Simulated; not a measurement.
System: LiAlO2 (R-3m, No. 166, 4 atoms in the cell; start mp-8001; a measured phase of this formula has another space group). Method: PBE0 (PAW).

Run with plane-wave cutoff 500 eV, 8×8×8 k mesh, gaussian smearing 0.02 eV, scalar-relativistic PAW data made under PBE.

Cell (relaxed with r²SCAN):

AlLiO2 has the trigonal space group R-3m, hexagonal axes (No. 166), Pearson symbol hR4. Cell: a = b = 2.797 Å, c = 14.162 Å, α = β = 90.00°, γ = 120.00°. Li on 3a has 6 O at 2.101 Å (octahedral). Al on 3b is coordinated by 6 O at 1.908 Å (octahedral). O on 6c sees 3 Al at 1.908 Å and 3 Li at 2.101 Å (octahedral). (Neighbours: up to the widest gap in distance over summed covalent radii, below 1.35, at either atom; cation-cation and far metal-metal contacts left out.)
(The calculation used a cell of 4 atoms; values per cell refer to that cell.)

Estimate the band gap that the calculation returns.


- band gap = 9.21 eV (on the SCF k mesh)

Note: cell and atoms aren't relaxed at this level (largest force component 0.05 eV/Å, pressure -0.7 GPa).

Static lattice: no zero-point or thermal effects.

A start named mp-… is a Materials Project structure, which need not be a measured phase.
